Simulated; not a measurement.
# What strain tensor (xx, yy, zz, yz, xz, xy) = (−1.24, +0.20, +0.57, +0.50, +0.99, −0.04) % does to InSb

Take InSb in the zinc blende structure (space group F-43m, No. 216; a = 6.635 Å) as the base. Axes: x, y, z lie along the cube axes.

The change: strain tensor (xx, yy, zz, yz, xz, xy) = (−1.24, +0.20, +0.57, +0.50, +0.99, −0.04) %; the atoms relax in the strained cell.

Level of theory: PBE (PAW, scalar-relativistic without spin-orbit coupling), earlier PAW set. k-mesh 12×12×12 (Γ-centred); smearing 0.05 eV (Fermi–Dirac).

| quantity | base | changed | shift |
|---|---|---|---|
| volume per atom | 36.51 Å³ | 36.33 Å³ | -0.18 Å³ |
| space group | F-43m (No. 216) | P1 (No. 1) | – |
| shortest interatomic distance | 2.873 Å | 2.858 Å | -0.015 Å |
| energy relative to the base (free energy F) | 0 meV/atom | +2.1 meV/atom | +2.1 meV/atom |
| pressure (mean of the normal stresses, compression positive) | 0.0 GPa | 0.2 GPa | +0.2 GPa |
| band gap | zero | zero | – |
| valley order (the lowest conduction-band minima on the path, energy above the VBM, named in the base's zone) | – | Γ 0.04 eV; L along [11-1] 0.27 eV; L along [1-1-1] 0.35 eV; L along [1-11] 0.42 eV | – |
| largest internal atomic displacement | – | 0.012 Å | – |
| stress (xx, yy, zz, yz, xz, xy; compression positive) (rough) | – | (0.5, 0.1, 0.0, -0.3, -0.5, 0.0) GPa | – |

Cost of the whole job for the changed cell (relaxation, final SCF and bands): around 9 core-minutes (rough).

Without a gap, meshes like the base's 12×12×12 leave anisotropic stresses uncertain by several tenths of a GPa, and small strain energies with them. Spin-orbit coupling, missing from the scalar runs, can matter with Sb. No phonon test of stability was made. The final runs are not spin-polarised. Gaps under 0.05 eV, about the width of the smearing, are given as zero. A zero or small gap of InSb can be the functional's error rather than a property of the material.
